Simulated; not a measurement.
## CrCl3 (R-3, No. 148; the layered low-temperature phase)

These are LDA (plane waves, PAW) values and carry that method's errors.

Numerical settings: plane-wave cutoff 500 eV, 8×8×8 k mesh, gaussian smearing 0.02 eV, spin-polarised start, scalar-relativistic PAW data made under PBE.

Cell: relaxed at this level.

For ferromagnetic CrCl3 (R-3, No. 148), the equilibrium volume per atom is 20.40 Å³/atom, the magnetic moment (largest site, within a sphere) is 2.56 μB and the lattice constant a is 5.829 Å. The c axis length is 16.643 Å and the band gap is 1.35 eV (on the SCF k mesh).

Note: the ferromagnetic order was assumed, not searched for or taken from measurement; the relaxation could not lower the start's symmetry, so the cell can be a saddle point above a distorted one.

Moments are spin moments.

Cost on a shared machine: roughly 16 core-minutes.
